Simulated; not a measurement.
Starting geometry of a relaxation of a model of amorphous Nb20O58 on bcc Nb (110), as a machine-learned potential (CHGNet) left it. It is a model cell: composition and starting density were chosen by hand.

```
CELL_PARAMETERS angstrom
      9.93269     0.00000     0.00000
      0.00000     9.36463     0.00000
      0.00000     0.00000    21.11207
ATOMIC_POSITIONS crystal
  Nb 0.97591 0.98731 0.89205
  Nb 0.12401 0.19512 0.99567
  Nb 0.00068 0.48222 0.01848
  Nb 0.17128 0.76590 0.00389
  Nb 0.35034 0.99513 0.01197
  Nb 0.52719 0.24892 0.01043
  Nb 0.29644 0.45456 0.01008
  Nb 0.46861 0.69994 0.98654
  Nb 0.64671 0.96594 0.01699
  Nb 0.82955 0.20997 0.00856
  Nb 0.69906 0.50681 0.00746
  Nb 0.87510 0.76543 0.00675
  Nb 0.16567 0.99423 0.12093
  Nb 0.00314 0.24933 0.12004
  Nb 0.17424 0.50517 0.12982
  Nb 0.00452 0.74428 0.12485
  Nb 0.50161 0.00080 0.12951
  Nb 0.33117 0.24543 0.11995
  Nb 0.49916 0.49425 0.12709
  Nb 0.34128 0.74753 0.11736
  Nb 0.83590 0.99420 0.12471
  Nb 0.66825 0.24605 0.12464
  Nb 0.82973 0.49665 0.12707
  Nb 0.66464 0.74418 0.12534
  Nb 0.00709 0.99853 0.23597
  Nb 0.16974 0.25529 0.23328
  Nb 0.00156 0.49692 0.23643
  Nb 0.17265 0.74562 0.24090
  Nb 0.32375 0.00236 0.23609
  Nb 0.50234 0.24432 0.24212
  Nb 0.34379 0.49498 0.24550
  Nb 0.49045 0.74963 0.24238
  Nb 0.67137 0.99330 0.24078
  Nb 0.83389 0.24742 0.23719
  Nb 0.66332 0.49626 0.24577
  Nb 0.83204 0.74529 0.23496
  Nb 0.16805 0.93758 0.35769
  Nb 0.00927 0.23476 0.34342
  Nb 0.16302 0.51904 0.35114
  Nb 0.96229 0.71605 0.45952
  Nb 0.47243 0.99104 0.34560
  Nb 0.30671 0.24395 0.35060
  Nb 0.51851 0.45778 0.37566
  Nb 0.36589 0.72330 0.39834
  Nb 0.86965 0.95496 0.34982
  Nb 0.69073 0.20686 0.35213
  Nb 0.85897 0.51837 0.35679
  Nb 0.64959 0.74063 0.34715
  Nb 0.64684 0.53240 0.83162
  Nb 0.46472 0.04205 0.76447
  Nb 0.78249 0.31876 0.60845
  Nb 0.88298 0.86667 0.77001
  Nb 0.12307 0.05164 0.77150
  Nb 0.25637 0.54169 0.62475
  Nb 0.81065 0.75561 0.57610
  Nb 0.48005 0.81182 0.58429
  Nb 0.64667 0.18680 0.86052
  Nb 0.96003 0.10230 0.65950
  Nb 0.99345 0.50323 0.55587
  Nb 0.43363 0.32743 0.77603
  Nb 0.75246 0.22804 0.73922
  Nb 0.28952 0.94496 0.66191
  Nb 0.03920 0.78552 0.65999
  Nb 0.61250 0.06293 0.64407
  Nb 0.40056 0.54827 0.51242
  Nb 0.12421 0.35067 0.69925
  Nb 0.72592 0.53119 0.48806
  Nb 0.92143 0.56515 0.73830
  O  0.78386 0.42591 0.69710
  O  0.32058 0.41464 0.69889
  O  0.66336 0.97183 0.38137
  O  0.03028 0.72772 0.55165
  O  0.81429 0.03919 0.84191
  O  0.57905 0.63066 0.90153
  O  0.78234 0.01876 0.71283
  O  0.83360 0.98216 0.97554
  O  0.96861 0.19253 0.93047
  O  0.20578 0.49324 0.53259
  O  0.53780 0.01588 0.84810
  O  0.97096 0.20496 0.74972
  O  0.38444 0.76683 0.50292
  O  0.86317 0.73538 0.36415
  O  0.86234 0.36707 0.51360
  O  0.63477 0.20684 0.57691
  O  0.01978 0.40995 0.40196
  O  0.93047 0.93118 0.60699
  O  0.33640 0.94487 0.41503
  O  0.76419 0.75220 0.47921
  O  0.01380 0.78776 0.93607
  O  0.03972 0.55504 0.65242
  O  0.28215 0.64287 0.94728
  O  0.76782 0.35420 0.82793
  O  0.77379 0.54450 0.58792
  O  0.49499 0.21497 0.38872
  O  0.83623 0.73872 0.68602
  O  0.67147 0.91014 0.57803
  O  0.54005 0.41554 0.48172
  O  0.07828 0.48358 0.77471
  O  0.69764 0.31138 0.94949
  O  0.17848 0.13850 0.67805
  O  0.17140 0.99107 0.95921
  O  0.29354 0.92386 0.76019
  O  0.49605 0.46877 0.98954
  O  0.46224 0.60419 0.60613
  O  0.50573 0.35331 0.86380
  O  0.86023 0.14691 0.40152
  O  0.15990 0.70564 0.41027
  O  0.52910 0.21914 0.70600
  O  0.48482 0.90682 0.95389
  O  0.13340 0.40294 0.95308
  O  0.72112 0.38693 0.40486
  O  0.23928 0.73390 0.66984
  O  0.00024 0.30089 0.61713
  O  0.06063 0.87257 0.81931
  O  0.29650 0.18459 0.79866
  O  0.80590 0.66422 0.80873
  O  0.67327 0.73903 0.99971
  O  0.50951 0.88544 0.68481
  O  0.16099 0.15322 0.40142
  O  0.55714 0.65064 0.42549
  O  0.31869 0.44580 0.41497
  O  0.86524 0.55947 0.95442
  O  0.01402 0.92086 0.42152
  O  0.53043 0.53290 0.76369
  O  0.33331 0.22461 0.97919
  O  0.41488 0.02196 0.59353
```

Method: PBE, scalar-relativistic without spin-orbit coupling (plane waves to 420 eV, PAW). Sampling: a 2×2×1 Γ-centred mesh; Fermi-Dirac width 0.1 eV; no spin polarisation. The cell may change along c alone.

Bonds are counted up to Nb-Nb 3.12 Å, Nb-O 2.60 Å, O-O 1.58 Å. Two cations that share two anions don't count as bonded, nor two that share one unless they lie closer than Nb-Nb 3.04 Å.

### Question
What does the relaxation do?

### Answer
The energy falls by 106 meV/atom in 26 steps, and the largest force component goes from 2.25 to 0.027 eV/Å. The run converged. The volume changes by +0.4 %, to 1971.3 Å³ (the energy change holds a step of up to some meV/atom where a fresh plane-wave basis is taken at the new cell). Stress components of up to 4.1 GPa stay. Mean coordination at one set of cut-offs (metal atoms count anions alone where O, N, F or Cl are present; crystal and film together): Nb 2.85 to 2.88, O 3.34 to 3.38.

### Question
How do the atoms move (Å, apart from the cell's own change and a common shift)?

### Answer

```csv
atom,dx,dy,dz
O73,-0.75,-0.12,1.31
O114,-1.01,0.69,0.20
O76,0.40,0.09,0.98
O94,0.16,0.15,-0.94
O125,0.19,0.09,0.81
O79,-0.61,0.51,0.26
O71,0.19,0.13,-0.76
O118,-0.31,0.63,0.30
Nb1,-0.50,-0.07,0.54
O115,0.05,0.61,-0.35
Nb53,-0.50,-0.31,-0.34
O97,-0.06,0.30,0.60
O74,0.50,-0.19,0.40
O103,0.19,0.11,0.62
Nb40,0.12,-0.37,-0.50
O72,-0.34,-0.29,-0.44
Nb66,0.32,-0.34,0.40
Nb60,0.32,0.48,-0.22
Nb43,0.00,0.08,-0.60
O113,-0.39,-0.22,-0.34
O117,0.19,-0.05,0.52
Nb52,-0.36,-0.08,-0.39
Nb50,-0.22,0.43,0.21
O124,0.10,0.42,0.29
O104,-0.45,0.22,-0.06
O95,-0.34,-0.11,-0.34
Nb8,0.21,0.08,0.44
O78,-0.27,-0.35,0.16
O98,-0.21,-0.14,-0.38
O83,-0.41,-0.11,-0.13
O77,0.21,-0.27,0.28
O96,-0.35,-0.23,0.15
O102,-0.26,0.36,0.01
O91,0.29,0.03,0.32
Nb37,0.06,0.42,-0.08
Nb56,-0.30,0.05,-0.30
O107,0.07,-0.39,0.16
Nb10,0.30,0.15,0.26
O90,-0.26,-0.03,-0.33
O101,0.38,0.01,0.16
Nb59,-0.24,-0.24,-0.22
Nb5,0.33,0.10,0.19
O112,-0.30,0.03,-0.26
Nb65,-0.35,-0.19,0.01
O110,0.24,-0.21,0.23
O126,-0.33,-0.13,-0.15
O89,0.16,0.25,0.23
O81,-0.16,-0.28,-0.19
O85,-0.10,0.35,0.06
O82,0.12,-0.05,-0.35
Nb58,-0.32,-0.01,-0.18
Nb47,-0.19,-0.12,-0.28
Nb6,0.33,-0.03,0.12
O93,-0.17,0.09,-0.30
O75,-0.28,-0.03,-0.21
O120,-0.02,-0.21,-0.28
O87,-0.02,-0.26,-0.23
Nb68,-0.24,-0.04,-0.25
Nb9,0.18,0.04,-0.29
Nb2,0.26,-0.12,0.19
O100,-0.22,-0.08,-0.23
O123,0.15,-0.25,-0.14
Nb57,-0.16,0.10,0.26
O86,-0.23,0.01,-0.22
Nb35,0.19,-0.03,-0.25
Nb13,0.25,-0.06,0.17
O84,-0.28,0.11,0.00
Nb4,0.22,0.20,0.07
O122,0.23,0.17,0.10
Nb67,-0.10,-0.09,-0.27
Nb63,-0.30,-0.02,0.00
Nb17,0.26,-0.14,-0.02
O105,0.09,0.26,-0.09
O111,-0.25,0.05,-0.13
Nb61,-0.24,-0.04,0.16
Nb54,-0.25,-0.11,0.08
Nb14,0.21,-0.06,0.18
Nb49,0.18,0.01,0.21
Nb46,0.25,0.04,-0.08
Nb36,0.23,-0.05,0.12
O121,0.25,0.08,-0.03
Nb22,0.21,-0.11,0.09
Nb21,0.24,-0.08,-0.06
O69,-0.21,-0.09,-0.11
Nb23,0.24,-0.05,0.01
O80,-0.14,-0.04,-0.20
O109,0.14,-0.18,0.10
Nb44,-0.04,-0.21,-0.13
Nb45,0.21,-0.01,0.12
Nb32,0.19,-0.14,-0.01
Nb12,0.19,-0.02,0.14
Nb11,0.23,-0.01,-0.05
Nb20,0.12,-0.04,0.19
Nb16,0.22,-0.02,0.06
Nb51,-0.19,0.11,-0.07
Nb29,0.21,-0.08,0.00
Nb18,0.19,-0.06,0.10
Nb19,0.20,-0.07,-0.06
Nb24,0.21,-0.05,-0.02
Nb33,0.14,-0.15,-0.07
Nb38,0.03,0.17,0.13
Nb31,0.04,-0.07,-0.19
Nb39,0.12,-0.10,-0.13
O99,0.17,0.02,0.11
Nb27,0.17,-0.05,-0.09
O70,0.11,0.10,-0.13
O88,0.10,-0.14,-0.10
O116,0.08,-0.05,-0.17
Nb34,0.16,-0.09,-0.02
Nb64,-0.08,0.10,-0.14
Nb30,0.14,-0.08,-0.09
Nb26,0.11,-0.11,0.08
Nb7,0.15,0.05,0.08
O119,0.05,0.13,0.08
Nb3,0.13,-0.04,-0.05
Nb15,0.11,-0.08,-0.06
Nb28,0.14,0.03,0.02
Nb25,0.12,-0.04,0.06
Nb55,-0.03,0.05,-0.12
Nb62,-0.06,-0.09,0.06
Nb48,0.07,0.08,0.04
O108,0.02,0.10,-0.05
Nb42,0.02,0.09,0.02
O106,0.07,-0.04,0.02
Nb41,0.00,-0.06,-0.03
O92,-0.02,0.01,-0.02
```
